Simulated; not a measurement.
**Thickness series in TaS2**

The reference is TaS$_{2}$ in the CdI2 type structure (space group P-3m1, No. 164; a = 3.329 Å, c = 5.785 Å; layered, stacked along the Cartesian z axis).

Free-standing slabs (3 atom(s) a layer) normal to the stacking axis with 15 Å of vacuum; in-plane cell relaxed.

Computed with an electronic-structure code, PBE-D3(BJ), PAW, cutoff 420 eV, no spin-orbit coupling.

Candidates:
(a) 1 layer
(b) 4 layers
(c) 2 layers
(d) 3 layers

Question: Estimate the thickness of each slab between the outermost nuclei, in Å.

Answer: (a) 1 layer (3.08 Å), (c) 2 layers (8.90 Å), (d) 3 layers (14.68 Å), (b) 4 layers (20.47 Å)

No phonon test of stability was made, and the cells of one formula unit a layer leave out the charge-density wave that this form of TaS2 shows. The final runs are not spin-polarised. An odd electron count without spin: TaS2.
